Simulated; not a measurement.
# What x(Ca) = 0.5, 8 atoms, I4_1/amd does to MgSe

Take MgSe in the rock salt structure (space group Fm-3m, No. 225; a = 5.4722 Å) as the base.

The other end (x = 1) is CaSe in the rock salt structure (space group Fm-3m, No. 225): 26.12 Å³/atom, gap 2.52 eV.

It is then changed as follows: a fraction x = 0.5 of the Mg sites is given to Ca, ordered in a cell of 8 atoms (starting symmetry I4_1/amd) and fully relaxed.

The values are results of r2SCAN, no spin-orbit coupling, not measurements. Γ-centred 8×8×8 mesh, Fermi–Dirac width 0.05 eV, for the changed cell.

- Volume per atom = 23.45 Å³ (base 20.48 Å³)
- Density = 3.94 g/cm³ (base 4.19 g/cm³)
- Shortest interatomic distance = 2.686 Å (base 2.736 Å)
- Band gap = 2.99 eV (base 2.48 eV)
- Gap character (in this cell's own zone, which can be folded) = indirect, Γ → M
- Valence-band top at Γ (three highest levels, from the VBM) = 0.00, 0.00, -0.22 eV (base 0.00, 0.00, 0.00 eV)
- Mixing energy = +37 meV/atom
- Deviation of the volume from the linear (Vegard-type) interpolation = +0.6 %
- Bowing parameter b of this ordering, from Eg = [1−x] Eg[0] + x Eg[1] − b x [1−x] = -2.0 eV
- Mean first-shell distances = Mg–Se 2.821 Å (end compound 2.736 Å), Ca–Se 2.908 Å (end compound 2.967 Å)

Final structure:

```
CELL_PARAMETERS angstrom
     -2.88574     2.88574     5.63173
      2.88574    -2.88574     5.63173
      2.88574     2.88574    -5.63173
ATOMIC_POSITIONS crystal
  Se 0.73848 0.73848 0.00000
  Se 0.26152 0.26152 0.00000
  Se 0.01152 0.51152 0.50000
  Se 0.48848 0.98848 0.50000
  Mg 0.50000 0.50000 0.00000
  Ca 0.00000 0.00000 0.00000
  Ca 0.75000 0.25000 0.50000
  Mg 0.25000 0.75000 0.50000
```

Cost of the whole job for the changed cell (relaxation, final SCF and bands): roughly 4 core-minutes.

These are small ordered cells, not random alloys; other orderings at the same x differ. Stability against distortions was not tested. Labels are those of the standard path for the cell's own space group.
